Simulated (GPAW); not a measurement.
GPAW run on a (111) slab of Cd (cut from a parent of space group no. 194; 10 atoms in the cell): self-consistent single point.

Level of theory: optPBE-vdW, GPAW PAW datasets PBE (gpaw-data 1.0.1) (plane waves; GPAW).

```
CELL_PARAMETERS angstrom
      5.14113     0.00000     0.00000
     -2.57057     6.08899     0.00000
      0.00000     0.00000    16.45580
ATOMIC_POSITIONS crystal
  Cd 0.62087 0.25215 0.30384
  Cd 0.52268 0.72245 0.34743
  Cd 0.09116 0.19275 0.39102
  Cd 0.99298 0.66304 0.43461
  Cd 0.56146 0.13334 0.47820
  Cd 0.46327 0.60363 0.52179
  Cd 0.03176 0.07393 0.56539
  Cd 0.93357 0.54422 0.60898
  Cd 0.50205 0.01452 0.65257
  Cd 0.40387 0.48482 0.69616
```

Reference input (self-consistent single point, DFT PBE, plane waves, GPAW PAW datasets PBE (gpaw-data 1.0.1)): mode = pw; ecut = 600 eV; xc = PBE; kpts = 4 3 1; mesh shift (steps) = 0 0 0; occupations.name = methfessel-paxton; occupations.width = 0.136 eV; occupations.order = 0; nbands = -16; convergence.forces = 0.001 eV/Å; symmetry.symmorphic = false; symmetry.tolerance = 0.0005. This run's input differs from it in these lines:

```diff
@@ -21,3 +21,3 @@
 calc = GPAW(mode={'name': 'pw', 'ecut': 600},
-            xc='PBE',
+            xc={'name': 'optPBE-vdW', 'backend': 'libvdwxc'},
             kpts={'size': (4, 3, 1), 'gamma': True},
```

Output (repeated stretches shortened):

```
     iter     time        total  log10-change:
                         energy   eigst   dens  force
iter:   1 --:--:--  -216.756832
iter:   2 --:--:--  -216.775750   -1.68  -1.54
iter:   3 --:--:--  -216.670110   -1.90  -1.56
iter:   4 --:--:--  -216.794996   -2.22  -1.90
iter:   5 --:--:--  -216.741070   -3.31  -2.22
iter:   6 --:--:--  -216.670422   -2.88  -2.30
iter:   7 --:--:--  -216.671269   -3.87  -2.78
iter:   8 --:--:--  -216.671587c  -4.67  -2.96
iter:   9 --:--:--  -216.670222c  -4.24  -2.92
iter:  10 --:--:--  -216.671017c  -4.81  -3.14
iter:  11 --:--:--  -216.670895c  -5.73  -3.13
iter:  12 --:--:--  -216.670169c  -4.55  -3.17
iter:  13 --:--:--  -216.670133c  -5.18  -3.34
iter:  14 --:--:--  -216.669993c  -5.76  -3.44
iter:  15 --:--:--  -216.669958c  -6.73  -3.83
iter:  16 --:--:--  -216.669907c  -6.90  -3.92
iter:  17 --:--:--  -216.669914c  -7.14  -4.07c
iter:  18 --:--:--  -216.669922c  -7.25  -4.13c
iter:  19 --:--:--  -216.669909c  -6.91  -4.18c
iter:  20 --:--:--  -216.669907c  -7.69c -4.40c
iter:  21 --:--:--  -216.669917c  -7.39  -4.48c
iter:  22 --:--:--  -216.669918c  -8.07c -4.91c -2.02
iter:  23 --:--:--  -216.669917c  -9.20c -5.09c -3.60c
Converged after 23 iterations.

Dipole moment: (4.159030, -17.917902, 0.000000) |e|*Ang

Energy contributions relative to reference atoms: (reference = -1521731.183364)

Kinetic:       +103.229400
Potential:      -86.834321
External:        +0.000000
XC:            -233.323819
Entropy (-ST):   -0.031941
Local:           +0.274793
SIC:             +0.000000
--------------------------
Free energy:   -216.685888
Extrapolated:  -216.669917

Non-local vdW-optPBE correlation energy: 8.315041
Semilocal GGA_X_OPTPBE_VDW+LDA_C_PW energy: -651.975360
(Not including atomic contributions)
Showing only first 2 kpts
 Kpt  Band  Eigenvalues  Occupancy
  0    58      0.39414    1.99999
  0    59      0.48747    1.99935
  0    60      1.40449    0.00000
  0    61      1.47037    0.00000

  1    58      0.46033    1.99978
   [... lines left out ...]
Fermi level: 0.81557
No gap
   [... lines left out ...]
  4 Cd   -0.13662    0.03403    0.10661
  5 Cd    0.13662   -0.03411   -0.10614
  6 Cd   -0.05627   -0.05391    0.41458
  7 Cd    0.06763   -0.05760    0.36998
  8 Cd   -0.08699   -0.12149    0.38675
  9 Cd    0.05104   -0.08100    0.26865

Stress tensor:
    -0.008182     0.001205    -0.000214
     0.001205     0.003618     0.002854
    -0.000214     0.002854    -0.011147
Stress (GPa, Voigt): [-1.3109  0.5796 -1.7859  0.4572 -0.0343  0.1931]
```

The run converged in 23 iterations. The reference atoms in the log are the PBE datasets' own, not optPBE-vdW atoms, so the total energy of -216.67 eV is no binding energy and can't be compared with the PBE run's -6.89 eV. GPAW prints stress with tension positive. Against the reference run the largest force goes from 0.359 to 0.422 eV/Å.

The starting cell comes from a database of computed structures (which also holds hypothetical and non-ambient phases and stackings), without a prior relaxation at this level. The slab is cut from that crystal, and its faces are unrelaxed. Its lattice was rescaled in the plane by a random factor within 2.5 % of one.

Cost on one core of a shared machine: roughly 3 min.
